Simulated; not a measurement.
Start from Au in the fcc (Cu type) structure (space group Fm-3m, No. 225; relaxed with 0.1 eV smearing).

```
CELL_PARAMETERS angstrom
      0.00000     2.07897     2.07897
      2.07897     0.00000     2.07897
      2.07897     2.07897     0.00000
ATOMIC_POSITIONS crystal
  Au 0.00000 0.00000 0.00000
```

Cartesian axes are those of the cell as printed.

Level of theory: PBE (PAW; 420 eV plane waves; spin-orbit coupling left out), earlier PAW set.

Now apply this change: the cell is stretched by 5.99 % along x with no lateral relaxation, atoms relaxed at fixed cell.

Q: Predict the stress tensor and what it implies for the stiffness.

A: Stress of the strained cell less that of the base (GPa, compression positive):
```
   -7.4     0.0     0.0
    0.0    -6.3     0.0
    0.0     0.0    -6.3
```

Then −Δσ_ii/ε with ε = 0.0599 gives secant stiffness values (nonlinear terms included at this strain): C11 ≈ 124 GPa, C12 ≈ 106 GPa and C13 ≈ 106 GPa.

As a check, the harmonic strain energy −½ V₀ Δσ:ε is 25 meV/atom; the computed energy rise is 27 meV/atom.

Stability against distortions was not tested.
